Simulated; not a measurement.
## A computed series for Co: response to strain

The reference is Co in the hcp (Mg type) structure (space group P6_3/mmc, No. 194; a = 2.494 Å, c = 4.037 Å; ferromagnetic; relaxed with 0.1 eV smearing). Axes: x lies along a and z along c of the hexagonal cell.

Strains are applied to the cell and any free atomic positions relax; under biaxial strain the out-of-plane vector relaxes too; under stress the whole cell relaxes.

Level of theory: DFT with PBE, PAW potentials and a 420 eV plane-wave cutoff, no spin-orbit coupling, earlier PAW set.

Notes on the quantities. pressure: mean of the normal stresses, compression positive; energy relative to the base: free energy F.

```json
[
 {"change": "base", "largest site moment": "1.69 μB", "pressure": "0.0 GPa", "energy relative to the base": "0 meV/atom"},
 {"change": "biaxial strain +1.91 %, plane normal [001], relaxed out of plane", "largest site moment": "1.70 μB", "pressure": "-5.2 GPa", "energy relative to the base": "–"},
 {"change": "uniaxial strain ε_yy = −2.00 %", "largest site moment": "1.67 μB", "pressure": "4.6 GPa", "energy relative to the base": "+5.1 meV/atom"},
 {"change": "tensor shear ε_xy = +0.27 %", "largest site moment": "1.69 μB", "pressure": "0.0 GPa", "energy relative to the base": "+0.1 meV/atom"},
 {"change": "uniaxial stress, 1 GPa compression along x", "largest site moment": "1.68 μB", "pressure": "–", "energy relative to the base": "+0.1 meV/atom"}
]
```

Other magnetic orders, which the real material may have, were not ruled out. Beyond what the load breaks, stability against distortions was not tested.
